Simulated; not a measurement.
Rock-salt NbN (cubic form, which distorts at low temperature), treated with r²SCAN (plane waves, PAW).

Settings: plane-wave cutoff 560 eV, 22×22×22 k mesh, Fermi–Dirac smearing 0.05 eV, no spin polarisation, scalar-relativistic PAW data made under PBE.

Cell (relaxed at this level):

Space group Fm-3m (No. 225); a = b = c = 4.4113 Å, α = β = γ = 90.00°

```
atom  site  symmetry       x       y       z
----  ----  --------  ------  ------  ------
Nb      4a      m-3m  0.0000  0.0000  0.0000
N       4b      m-3m  0.5000  0.5000  0.5000
```
(The calculation used a cell of 2 atoms; values per cell refer to that cell.)

### Question
What does this level give for the bulk modulus B0 and pressure derivative B′ of the bulk modulus?

### Answer

- bulk modulus B0 = 323 GPa
- pressure derivative B′ of the bulk modulus = 4.4

The run finds no gap.

Measured, for comparison: bulk modulus 292 GPa (temperature not stated, not corrected to a static lattice, from elastic constants; as tabulated in arXiv:1102.4063). Computed (rounded) less measured: bulk modulus +11 %.

Note: symmetry holds this phase in the static calculation, where it need not be a minimum.

The result took roughly 120 core-seconds.

The program is a first-principles code.
